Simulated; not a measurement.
wurtzite AlAs, (0001) cell, strained to GaAs -1.0% (AlAs held in this type, which need not be the stable form; held in plane at the lattice of GaAs strained by -1 %): strain -0.82 and -0.82 % in plane, +0.38 % along the normal after relaxing.

```
CELL_PARAMETERS angstrom
      4.00909     0.00000     0.00000
     -2.00454     3.47197     0.00000
      0.00000     0.00000     6.66717
ATOMIC_POSITIONS crystal
  Al 0.33333 0.66667 0.00159
  As 0.33333 0.66667 0.37441
  Al 0.66667 0.33333 0.50159
  As 0.66667 0.33333 0.87441
```

Levels used, each named beside its values: PBE (plane waves to 420 eV, PAW); HSE06 (plane waves to 420 eV, PAW); HSE06 with spin-orbit coupling (plane waves to 420 eV, PAW). Geometries and values that name no level are of the first. Values not marked SOC have no spin–orbit coupling; PBE gaps are too small against experiment. Its k-point mesh 6×6×3, Fermi–Dirac width 0.01 eV. HSE06 ran on meshes of its own (6×6×3); its edges and gaps are taken over the mesh and over extra points off it, mostly where PBE has its edges.

All levels ran on one geometry.

```tsv
level	mesh	gap (eV)	valence edge over the mean potential (eV)	conduction edge (eV)
HSE06	6×6×3	2.32	0.82	3.14
HSE06+SOC	6×6×3	2.21	0.93	3.14
```
